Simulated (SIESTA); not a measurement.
Worked example: self-consistent single point of NbCo3 (Pm-3m, 4 atoms in the cell) in SIESTA.

Level of theory: GGA PBEsol, numerical atomic orbitals DZP, PseudoDojo PBEsol standard norm-conserving potentials (rewritten from UPF to PSML) run with SIESTA 5.4.2.

```
CELL_PARAMETERS angstrom
      3.55990     0.00000     0.00000
      0.00000     3.55990     0.00000
      0.00000     0.00000     3.55990
ATOMIC_POSITIONS crystal
  Nb 0.00000 0.00000 0.00000
  Co 0.50000 0.50000 0.00000
  Co 0.00000 0.50000 0.50000
  Co 0.50000 0.00000 0.50000
```

Reference input (self-consistent single point, DFT, GGA PBEsol, numerical atomic orbitals DZP, PseudoDojo PBEsol standard norm-conserving potentials (rewritten from UPF to PSML)): XC.functional = GGA; XC.authors = PBEsol; potentials = PseudoDojo PBEsol standard; PAO.BasisSize = DZP; PAO.EnergyShift = 0.01 Ry; MeshCutoff = 300 Ry; kgrid.MonkhorstPack = 9 9 9; OccupationFunction = FD; ElectronicTemperature = 1160.45 K; MaxSCFIterations = 150; SCF.Mixer.Method = Broyden; SCF.Mixer.Weight = 0.25. This run's input differs from it in these lines:

```diff
@@ -28,3 +28,3 @@
 PAO.EnergyShift              0.01 Ry
-MeshCutoff                   300 Ry
+MeshCutoff                   150 Ry
 %block kgrid.MonkhorstPack
```

Output, abridged:

```
        iscf     Eharris(eV)        E_KS(eV)     FreeEng(eV)     dDmax    Ef(eV) dHmax(eV)
   scf:    1   -14109.213963   -14154.199630   -14154.289859  1.645602 -2.300811 13.403194
   scf:    2   -14148.480586   -14160.999350   -14161.128928  0.850817 -4.384239 11.068952
   scf:    3   -14164.245365   -14165.693344   -14165.812171  0.209595 -3.842230  3.429431
   scf:    4   -14166.775865   -14166.505183   -14166.638694  0.212606 -4.425088  0.139361
   scf:    5   -14166.510302   -14166.508320   -14166.642834  0.012103 -4.424967  0.099790
   [... 141 lines left out ...]
   scf:  147   -14166.507297   -14166.507299   -14166.643541  0.000047 -4.438765  0.002887
   scf:  148   -14166.507296   -14166.507299   -14166.643540  0.000104 -4.438744  0.005697
   scf:  149   -14166.507300   -14166.507301   -14166.643541  0.000106 -4.438715  0.003336
   scf:  150   -14166.507297   -14166.507299   -14166.643541  0.000063 -4.438770  0.002439
SCF_NOT_CONV: SCF did not converge in maximum number of steps (required).
SCF_NOT_CONV: SCF did not converge in maximum number of steps (required).
Geom step, scf iteration, dDmax, dHmax:    0   150      0.000063     0.000179
Geom step, scf iteration, dDmax, dHmax:    0   150      0.000063     0.000179

ABNORMAL_TERMINATION
ABNORMAL_TERMINATION
Stopping Program from Node:    0
Stopping Program from Node:    0
```

The run ended unconverged after 150 iterations. It was done without spin polarisation, so a magnetic state, which is possible in a cobalt-rich metal, was not tried.

The starting cell comes from a database of computed structures (which also holds hypothetical and non-ambient phases and stackings), without a prior relaxation at this level. Its lattice was rescaled by a random factor within 2.5 % of one. Values carry the incompleteness of an atom-centred basis.

Cost on one core of a shared machine: roughly 20 min.
